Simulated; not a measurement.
MgSe under load (space group I4/mmm), the program with PBEsol with spin-orbit coupling, rigid bands. Condition of this run: biaxial stress xx = yy = 1 GPa (compression positive) (the target of the relaxation). Band gap 1.62 eV, N_c = 9.44e18 cm⁻³ and N_v = 2.67e19 cm⁻³ at 300 K, conductivity masses along x (a = (0.00, 2.71, 2.73) Å; b = (2.71, 0.00, 2.73) Å; c = (2.71, 2.71, 0.00) Å) of 0.320 mₑ (electrons) and 0.966 mₑ (holes). Take k_BT = 0.02585 eV.

Find the intrinsic carrier density and the intrinsic Fermi level.

n_i = √(N_c N_v) exp(−E_g/2k_BT) = 1.59e19 × exp(−31.33) = 3.9e5 cm⁻³. The level lies (k_BT/2) ln(N_v/N_c) = 13 meV from mid-gap (positive towards the conduction band). Each 0.1 eV added to the gap lowers n_i by a factor of 6.9.

A film of it is 2 nm thick, with its normal along the direction named. Estimate the confinement energies in an infinite well.

ħ²π²/(2m t²) = 0.376 eV·nm²/(m/mₑ × t²) gives 294 meV for electrons and 97.3 meV for holes, so the gap would widen to about 2.01 eV. Finite barriers and nonparabolic bands lower this, and with several valleys or bands the heaviest mass along the normal sets the lowest level, not this average.

What built-in voltage has an abrupt junction with N_A = 1e16 and N_D = 1e18 cm⁻³, all dopants ionised?

V_bi = E_g/e − (k_BT/e) ln(N_c N_v/(N_A N_D)) = 1.62 − 0.02585 × 10.13 = 1.36 V, for the computed gap.

Rigid bands with the computed gap; masses take one relaxation time for all states.
